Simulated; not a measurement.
# C: energy against strain

C (diamond, Fd-3m, 5.695 Å³/atom at rest, cube axes along x, y and z) under a strain ε along a cube axis (axis z), the other axes held. PBE in a plane-wave DFT program (PAW, default set), 420 eV, 16×16×16 Γ-centred mesh, Fermi-Dirac smearing 0.05 eV; ions are relaxed within the symmetry of each cell.

Here s stands for strain and y for E less E0.

```
strain (%)  E less E0 (meV/atom)
----------  --------------------
-1.50                       4.26
-1.00                       1.89
-0.50                       0.47
0.00                        0.00
0.50                        0.47
1.00                        1.85
1.50                        4.14
3.00                           ?
```

Problem. Using a parabola, estimate the missing y at s = 3.00 from the other rows, showing the fit.

Solution. Least squares gives y = 0.003 - 0.0314·s + 1.8657·s². Residuals (row less fit): 0.012, -0.010, -0.015, -0.003, 0.016, 0.013, -0.014; standard error 0.017 (degrees of freedom: 4). Twice the quadratic coefficient over the volume, 2 × 1.8657 meV × 10⁴ × 0.1602 / 5.695 Å³, is the elastic constant C11 = 1050 ± 4 GPa. At the withheld row, y = 0.003 - 0.0314 × 3.0 + 1.8657 × 3.0² = 16.700 meV/atom. The calculation gives 16.36 meV/atom, 0.340 meV/atom below the prediction (2.1 % of the range of y in the table). The row lies outside the fitted rows, so this is an extrapolation. From the scatter of the fitted rows alone, a prediction at this place has a standard error of 0.063 meV/atom, so the miss is 5.4 times that.

One order more, fitted to all 13 runs of the series, follows each within 0.01, so the miss is the next term of a smooth law. Rows are the converged runs of the series near zero and its far end; series whose fitted rows scatter by over a few per cent of the range, as at a crossing or softening among them, aren't shown in this form. Most that stay on the fit to the last digits aren't either.
